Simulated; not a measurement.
System: chalcopyrite LiInTe2. Method: PBE (plane waves, PAW).

Run with plane-wave cutoff 520 eV, 8×8×8 k mesh, Fermi–Dirac smearing 0.01 eV, scalar-relativistic PAW data made under PBE.

On both sides of the equilibrium volume: at 33.419 Å³/atom the pressure is 0.48 GPa and the direct gap at Γ 1.435 eV; at 34.783 Å³/atom they are -0.46 GPa and 1.352 eV. The fitted bulk modulus is 23.4 GPa.

Work out the volume deformation potential of this gap and its pressure coefficient, in two ways.

a_V = dE_g/d ln V = (1.352 − 1.435)/ln(34.783/33.419) = -2.07 eV. Since dP = −B d ln V, dE_g/dP = −a_V/B = 88 meV/GPa. Straight from the pressures: (1.435 − 1.352)/(0.48 − (-0.46)) = 88 meV/GPa. At this level and over this range the gap at Γ widens under pressure.

Spin–orbit coupling is not included; with these elements it can move the gap by several tenths of an eV or more.

Note: the volume lies 7 % above that of the published cell; the bulk modulus comes from volumes at which shape and atoms were relaxed.

The program is a code for electronic structure.
